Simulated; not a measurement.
A structure of C 3C slid on a shuffle plane off equilibrium:

```
CELL_PARAMETERS angstrom
      2.52547     0.00000     0.00000
     -1.26273     2.18712     0.00000
      0.00000     0.87485    12.37221
ATOMIC_POSITIONS crystal
  C  0.00000 0.00000 0.00000
  C  0.97500 0.95000 0.12500
  C  0.30000 0.60000 0.16667
  C  0.27500 0.55000 0.29167
  C  0.60000 0.20000 0.33333
  C  0.57500 0.15000 0.45833
  C  0.90000 0.80000 0.50000
  C  0.87500 0.75000 0.62500
  C  0.20000 0.40000 0.66667
  C  0.17500 0.35000 0.79167
  C  0.50000 0.00000 0.83333
  C  0.67500 0.35000 0.95833
```

The numbers are results of PBE (plane waves to 420 eV, PAW), not measurements. No spin–orbit coupling. Its k-point mesh 9×9×2, Fermi–Dirac width 0.01 eV.

What forces act on the atoms (eV/Å, in the order given)?


```json
[
 {"atom": "C1", "Fx": "0.000", "Fy": "0.483", "Fz": "0.333"},
 {"atom": "C2", "Fx": "0.000", "Fy": "-0.338", "Fz": "0.227"},
 {"atom": "C3", "Fx": "0.000", "Fy": "0.023", "Fz": "-0.028"},
 {"atom": "C4", "Fx": "0.000", "Fy": "-0.042", "Fz": "0.035"},
 {"atom": "C5", "Fx": "0.000", "Fy": "0.003", "Fz": "-0.026"},
 {"atom": "C6", "Fx": "0.000", "Fy": "-0.003", "Fz": "0.026"},
 {"atom": "C7", "Fx": "0.000", "Fy": "0.042", "Fz": "-0.035"},
 {"atom": "C8", "Fx": "0.000", "Fy": "-0.023", "Fz": "0.028"},
 {"atom": "C9", "Fx": "0.000", "Fy": "0.338", "Fz": "-0.227"},
 {"atom": "C10", "Fx": "0.000", "Fy": "-0.483", "Fz": "-0.333"},
 {"atom": "C11", "Fx": "0.000", "Fy": "4.685", "Fz": "-1.356"},
 {"atom": "C12", "Fx": "0.000", "Fy": "-4.685", "Fz": "1.356"}
]
```
